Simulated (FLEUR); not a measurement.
# Converging the basis cutoff: Nb (Im-3m, 1 atom in the cell)

```
Nb
1.0
   -1.65825     1.65825     1.65825
    1.65825    -1.65825     1.65825
    1.65825     1.65825    -1.65825
Nb
1
Direct
  0.00000   0.00000   0.00000
```

Method of the run: PBE, all-electron FLAPW (FLEUR), scalar-relativistic valence.

Base settings: Kmax = 4 1/bohr; GmaxXC = 14 1/bohr; xcFunctional = pbe; jspins = 1; l_soc = F; mode = hist; fermiSmearingEnergy = 0.00367493 Htr; mesh (inpgen div1-3) = 5 5 5; inpgen gamma flag = false; Gmax = 14 1/bohr.

Moved along: Gmax, GmaxXC.

The second cell is the first with its lattice scaled by 0.98.

The mesh stays at the base's, so the ladder's end is converged at best in this setting alone.

Only quantities that move along the ladder and can be compared are tabulated.

The starting cell has typed, rounded lattice constants, without a prior relaxation at this level. Its lattice was rescaled by up to half a per cent. Spin polarisation is off. Values depend on the basis (sphere radii, cutoffs, local orbitals), which need not be converged.

Steps (Kmax): 2.37 1/bohr; 2.53 1/bohr; 2.68 1/bohr; 2.83 1/bohr; 2.97 1/bohr; 3.1 1/bohr; 3.35 1/bohr; 3.58 1/bohr; 3.79 1/bohr; 4 1/bohr; 4.2 1/bohr; 4.38 1/bohr; 4.65 1/bohr; 4.9 1/bohr; 5.29 1/bohr; 5.66 1/bohr; 6.2 1/bohr.

Task: What is the coarsest Kmax that holds the energy of the compressed cell less the first within 2 meV/atom?

Result: Not settled: the last two steps still differ by 4.0 meV/atom, over half the tolerance, so the ladder does not show it.

Task: What is the coarsest Kmax that holds the free energy within 5 meV/atom of the last step, with all finer ones?

Result: 4 1/bohr; the step before is off by 7.4 meV/atom.

| Kmax | free energy less the last step's (meV/atom) | energy of the compressed cell less the first (meV/atom) |
|---|---|---|
| 2.37 1/bohr | 2183.46 | -58.36 |
| 2.53 1/bohr | 1087.16 | 10.12 |
| 2.68 1/bohr | 549.36 | -5.97 |
| 2.83 1/bohr | 274.46 | 30.82 |
| 2.97 1/bohr | 154.33 | 25.00 |
| 3.1 1/bohr | 90.39 | 36.06 |
| 3.35 1/bohr | 35.64 | 30.87 |
| 3.58 1/bohr | 15.10 | 29.85 |
| 3.79 1/bohr | 7.39 | 29.44 |
| 4 1/bohr | 4.26 | 29.05 |
| 4.2 1/bohr | 2.90 | 28.90 |
| 4.38 1/bohr | 2.27 | 28.65 |
| 4.65 1/bohr | 1.59 | 28.59 |
| 4.9 1/bohr | 1.16 | 28.50 |
| 5.29 1/bohr | 0.69 | 28.33 |
| 5.66 1/bohr | 0.37 | 28.20 |
| 6.2 1/bohr | 0.00 | 24.17 |

The finest step need not be the best reference: the energy of the compressed cell less the first settles smoothly to 28.20 meV/atom at 5.66 1/bohr, then jumps to 24.17 meV/atom at 6.2 1/bohr, while the first cell's free energy moves by only 0.37 meV/atom. Such a sudden jump after a smooth approach points to a numerical artefact in the compressed cell's last run, not to slow convergence of the basis.
